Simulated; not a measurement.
An input for TiN(111), N-ended-slab alone, frozen as in the stack:

Input:
```yaml
crystal:
  lattice:
    - [3.024952335, 0.0, 0.0]
    - [-1.512476168, 2.619685568, 0.0]
    - [0.0, 0.0, 33.959]
  atoms:
    - { symbol: N, position: [0.333333333, 0.666666667, 0.272716102] }
    - { symbol: Ti, position: [0.666666667, 0.333333333, 0.294933172] }
    - { symbol: N, position: [0.0, 0.0, 0.339609137] }
    - { symbol: Ti, position: [0.333333333, 0.666666667, 0.372317356] }
    - { symbol: N, position: [0.666666667, 0.333333333, 0.407928275] }
    - { symbol: Ti, position: [0.0, 0.0, 0.447725399] }
    - { symbol: N, position: [0.333333333, 0.666666667, 0.474269698] }
  symmetry: { detect: true }
basis:
  ecutwfc: 420
  ecutrho_ratio: 4
  xc_grid: 2
kpoints:
  mp_grid: { grid: [18, 18, 1] }
hamiltonian:
  xc: pbe
  dispersion: d3bj
  pseudopotentials: { kind: paw }
scf:
  n_extra_bands: 16
  occupations: { method: fermi_dirac, width: 0.05 }
output:
  forces: true
  eigenvalues: true
efield:
  axis: 3
  dipole_correction: true
```

Method: PBE+D3(BJ) (plane waves to 420 eV, PAW). Spin–orbit coupling is left out; the runs are not spin-polarised. Its k-point mesh 18×18×1, Fermi–Dirac width 0.05 eV. A dipole correction is on.

Q: Write the closing report of this run, without the band table and long remarks, to eight decimals at most.

A: 
```
SCF converged after 13 iterations
Free energy (F): -9045.800449 eV
Harris-Foulkes:  -9045.800449 eV  (|F-HF|=6.68e-8)
Internal energy: -9045.800334 eV  (E = F + TS)
E sigma→0 (E₀):  -9045.800391 eV
Entropy (-TS):   -0.000115 eV (-0.016 meV/atom)
Fermi energy:    -1.921178 eV
Dipole field:    D = -0.030109 V/Å  (p = -0.044777 e·Å, saw-weighted, corrected)
Work function:   Φ+ = 7.7596 eV   Φ− = 6.7372 eV
Levels:          The Fermi level and band energies are counted from a zero that moves with the ramp; work functions are not
--- Per-component energies (eV) ---
  E_band       = -1230.429659
  E_kinetic    = 1341.318593
  E_local      = -120867.044367  (includes V_loc(G=0)·N_el)
  E_nonlocal   = 197.034895
  E_hartree    = 59678.050942
  E_xc         = -536.679008
  E_vxc        = -676.577304  (∫ρ·V_xc dr)
  E_paw        = -3646.526607  (= ΣΔE_a)
  E_vpaw       = -581.184514  (= ΣTr[D̂ρ^β])
  E_aug_tail   = 0.000712  (compensation charges beyond the density's cutoff)
  E_efield     = 0.000674  (sawtooth field / dipole correction)
  E_vefield    = -0.063349  (∫n·V_field dr)
  E_ewald      = 54790.162798
  E_disp       = -2.118966  (pairwise vdW)
  E_smearing   = -0.000115  (= −TS)
  E_closure    = 0.000000  (closes the sum)
  Σ components = -9045.800449   (vs F -9045.800449, Δ=0.00e0)
--- Forces (eV/Å), atoms counted from 1 ---
  atom   1  N      0.00000000    0.00000000    -0.00457742
  atom   2  Ti     0.00000000     0.00000000     0.02075619
  atom   3  N      0.00000000    0.00000000     0.05133632
  atom   4  Ti     0.00000000     0.00000000     0.65199317
  atom   5  N     0.00000000    0.00000000    -1.60170647
  atom   6  Ti     0.00000000     0.00000000     2.41291490
  atom   7  N     0.00000000    0.00000000    -1.53065017
  max |Σ_I F_I| component: 6.65e-5 eV/Å
```

Cost: around 70 core-seconds (rough).
